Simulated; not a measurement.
Cl on the 1x1 (0001) surface of hcp Co, ferromagnetic, one in a 1x1 cell, energies for each (5.4 Å²). Energies are against ½ Cl2(g), without zero-point or thermal terms; each row is named by its start.

Calculation: PBE (plane waves to 420 eV, PAW).

Q: Which site is lowest in energy at this full coverage?
A. top Co
B. hollow Co-Co-Co
C. bridge Co-Co (span 2.5 Å)
D. hollow Co-Co-Co over Co at depth 2.0 Å

A: A, top Co. Adsorption energies: top Co 0.62 eV; bridge Co-Co (span 2.5 Å) 0.87 eV; hollow Co-Co-Co 0.90 eV; hollow Co-Co-Co over Co at depth 2.0 Å 0.91 eV. All are positive, so no site binds Cl against Cl2 here: in a 1x1 cell the Cl atoms sit only 2.5 Å apart and repel each other. The order needn't hold for sparse Cl.
